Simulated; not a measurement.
**Worked sum: reaction energy**

We look at the reaction energy. Reaction: Nb (bcc) + 1/2 H2 (gas) + 3/2 O2 (gas) → NbHO3 (Pmm2). Negative: the products are lower in energy.

NbHO3 (Pmm2), 40 atoms in the cell, a perfect crystal on lattice vectors that match the other cells'; this is a structure built by hand that this text hasn't matched to a measured one; spin state with r2SCAN: run without spin. Conventional cell: a = 3.8171 Å, b = 4.1020 Å, c = 4.0638 Å, α = β = γ = 90.00°.

Method: PAW, neutral cells at 0 K with nuclei at rest, on structures from r2SCAN. The program runs with its default PAW set. A dispersion term (D3(BJ), or D4 for r2SCAN) was computed beside these levels and is taken off wherever the name lacks it. The d electrons get no Hubbard U.

Total energies of the cells in eV, at zero smearing width. They compare only within one column; the weights balance every element.

```tsv
cell	atoms	weight	r2SCAN
NbHO3 (Pmm2)	40	+1	-50309.53030
Nb (bcc)	1	−8	-4563.63009
H2 (gas)	2	−4	-31.89131
O2 (gas)	2	−12	-1131.96621
```

r2SCAN: (-50309.53030) − 8 × (-4563.63009) − 4 × (-31.89131) − 12 × (-1131.96621) = -89.330 eV; dividing by 8 gives -11.17 eV.

What follows from the r2SCAN value: Per mole of the reaction as written, -11.166 eV × 96.485 = -1077.4 kJ.
